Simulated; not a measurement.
# Hypothetical rutile SnS2, point defects

Consider a 12-atom supercell of SnS2 in the rutile structure (space group P4_2/mnm, No. 136; a hypothetical phase, not in the database extracts checked) at its geometry relaxed with the rutile symmetry held.

```yaml
crystal:
  lattice:
    - [6.07061, 0.00000, -3.78746]
    - [0.00000, 6.07061, -3.78746]
    - [0.00000, 6.07061, 3.78746]
  atoms:
    - { symbol: Sn, position: [0.00000, 0.00000, 0.00000] }
    - { symbol: Sn, position: [0.00000, 0.50000, 0.50000] }
    - { symbol: Sn, position: [0.50000, 0.75000, 0.75000] }
    - { symbol: Sn, position: [0.50000, 0.25000, 0.25000] }
    - { symbol: S, position: [0.30672, 0.00000, 0.30672] }
    - { symbol: S, position: [0.30672, 0.50000, 0.80672] }
    - { symbol: S, position: [0.80672, 0.44328, 0.75000] }
    - { symbol: S, position: [0.80672, 0.94328, 0.25000] }
    - { symbol: S, position: [0.19328, 0.05672, 0.75000] }
    - { symbol: S, position: [0.19328, 0.55672, 0.25000] }
    - { symbol: S, position: [0.69328, 0.00000, 0.69328] }
    - { symbol: S, position: [0.69328, 0.50000, 0.19328] }
```

One neutral defect a cell, atoms relaxed at fixed cell.

Level of theory: PBEsol (PAW, no SOC), earlier PAW set.

```tsv
variant	pressure	largest displacement of a host atom from its site in the perfect cell
perfect supercell	-0.1 GPa	–
Cu on a Sn site	-4.1 GPa	0.49 Å
Sn interstitial (started 2.29 Å from the nearest host atom)	2.9 GPa	0.64 Å
Se on a S site	-0.75 GPa	0.70 Å
Sn interstitial (started 2.20 Å from the nearest host atom), symmetric start	7.2 GPa	0.53 Å
Sn vacancy	-4.9 GPa	0.19 Å
```

The cell is small, so the values are those of an ordered compound at a high defect concentration; dilute-limit values will differ. A case with no gap was solved on a k-mesh chosen for an insulator, which is coarse for it. Defects with a symmetric start kept the site's symmetry and may sit on a saddle; the others started slightly shaken, so the host lattice could also leave the rutile structure. The 0.70 Å for Se, which has the same valence as S, points to such a distortion of the host itself; displacements and pressures of the shaken cases therefore aren't the defect's effect alone. The final runs are not spin-polarised.
